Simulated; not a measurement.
# Fermi-surface data of TaN under load (space group Fm-3m)

Consider the following.

```yaml
crystal:
  lattice:
    - [0.00000, 2.19177, 2.19177]
    - [2.19177, 0.00000, 2.19177]
    - [2.19177, 2.19177, 0.00000]
  atoms:
    - { symbol: Ta, position: [0.50000, 0.50000, 0.50000] }
    - { symbol: N, position: [0.00000, 0.00000, 0.00000] }
```

These are PBEsol with spin-orbit coupling, rigid bands (plane waves, PAW) values and carry that method's errors. Condition of this run: hydrostatic pressure -2 GPa with spin-orbit coupling (the target of the relaxation). Geometry: cell and atoms relaxed with PBEsol, then loaded as said.

| Quantity | Result |
|---|---|
| density of states at the Fermi level | 0.781 states/(eV·cell), both spins |
| bare Sommerfeld coefficient | 0.92 mJ/(mol of atoms·K²) |
| Drude plasma energy | 10.4 eV |
| root-mean-square Fermi velocity | 1.1e6 m/s |
| resistivity times τ | 4.6 ×10⁻²² Ω·m·s |

A metal at this level (no band gap); rigid bands, thermally averaged at 300 K, both spins. τ is one relaxation time for all states.

TaN under load (space group Fm-3m) is not the form stable at room temperature and pressure; it is a metastable, high-pressure, high- or low-temperature or hypothetical form.
